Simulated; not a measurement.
## Point defect Li interstitial in zinc-blende BP

Calculation: PBE, PAW (plane waves to 420 eV). The supercell holds 64 host sites (2×2×2 repeats of the unit cell), with a 2×2×2 shifted k-point sampling for the final energies. Site at the start: void with 4P nearest. Finite-size correction: monopole term and site-potential alignment. Dielectric constants: PBE linear response of the host. Host gap at this level: 1.25 eV. Finite-size and sampling errors can reach tenths of an eV here. Levels are measured in PBE's own, too narrow, gap. Spin–orbit coupling is left out. Each state is the lowest found from its start.

Formation energies E_f are given with the Fermi level at the valence-band maximum. Chemical conditions: B-rich (Δμ(Li) = -0.083 eV, bounded by B6P (R-3m, also written B12P2) and LiB (P6_3/mmc); only phases computed here count, gases as isolated molecules at 0 K). Reference phases: Li: bcc Li.

The name describes the start; the neighbours show where the added atom ended.

```json
[
 {"charge": "+1", "moment (μB)": "not spin-polarised", "largest move off a lattice site (Å)": "0.11", "neighbours of the added atom at the end (Å)": "P 2.08, P 2.08, P 2.08, P 2.08", "image correction with alignment (eV)": "0.30", "E_f, B-rich (eV)": "1.51"},
 {"charge": "0*", "moment (μB)": "1.0", "largest move off a lattice site (Å)": "0.12", "neighbours of the added atom at the end (Å)": "P 2.08, P 2.08, P 2.08, P 2.08", "image correction with alignment (eV)": "–", "E_f, B-rich (eV)": "–"}
]
```

* At this level the carrier isn't localised at the defect: at charge 0 electrons occupy the conduction band. Such a state is shallow or no state of the defect, and this cell gives it no level.

Not the lowest form: the same atoms on another site or from another start ended lower, by 0.81 eV at charge +1. The formation energy above is that of this configuration alone.
